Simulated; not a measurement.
Li2O: pressure series

The reference is Li$_{2}$O in the anti-CdI2 type structure (space group P-3m1, No. 164).

```yaml
crystal:
  lattice:
    - [3.05300, 0.00000, 0.00000]
    - [-1.52650, 2.64397, 0.00000]
    - [0.00000, 0.00000, 3.45994]
  atoms:
    - { symbol: O, position: [0.00000, 0.00000, 0.00000] }
    - { symbol: Li, position: [0.33333, 0.66667, 0.19663] }
    - { symbol: Li, position: [0.66667, 0.33333, 0.80337] }
```

Cell and atoms are relaxed at each pressure.

Calculations: PBE-D3(BJ), spin-orbit coupling left out.

Candidates:
(a) P = 7 GPa
(b) P = 50 GPa
(c) P = 100 GPa
(d) P = 30 GPa

Base values:

The width of the top valence band is 1.37 eV.

Question: Order them by width of the top valence band, lowest first.

Answer: (a) P = 7 GPa (2.04 eV), (d) P = 30 GPa (3.25 eV), (b) P = 50 GPa (3.86 eV), (c) P = 100 GPa (4.95 eV)

Relaxations can't break the symmetry they start with, and stability was not tested. The cell may lie outside the range where this phase exists. Li2O in this structure type is a model phase that may not exist.
